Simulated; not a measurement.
The starting structures come from a database of crystals and need not be the phases stable at ambient conditions.

Here is the system:

```xyz
5
Lattice="4.1755 0.0000 0.0000 0.0000 4.1755 0.0000 0.0000 0.0000 4.6927" Properties=species:S:1:pos:R:3 pbc="T T T"
K      2.0877     2.0877     2.3463
Cr     0.0000     0.0000     0.0000
F      0.0000     0.0000     2.3463
F      0.0000     2.0877     0.0000
F      2.0877     0.0000     0.0000
```

Space group of this cell: P4/mmm. The cell is strained (lattice scaled by 1.02); by PBEsol+U its mean pressure is -5.9 GPa.

Signs of the converged moments (0: under 0.4 μB), in the order of the atoms: 0 − 0 0 0.

Imposed collinear ferromagnetic reference state. Couplings at constrained moments on a 6×6×6 mesh, U_eff Cr 3.70 eV. Fermi-Dirac width 0.05 eV. Tables hold the largest couplings alone.

J is given for unit vectors with both (i,j) and (j,i) in the sum; positive is ferromagnetic.

Predict the site moments and the largest exchange couplings from the program with PBEsol+U.

Moments (μB, in spheres of 0.41 times each site's shortest bond): Cr2 -3.22.

```tsv
site	partner	distance (Å)	neighbours	J (meV)
Cr2	Cr2	4.18	4	0.34
Cr2	Cr2	4.69	2	-0.40
```
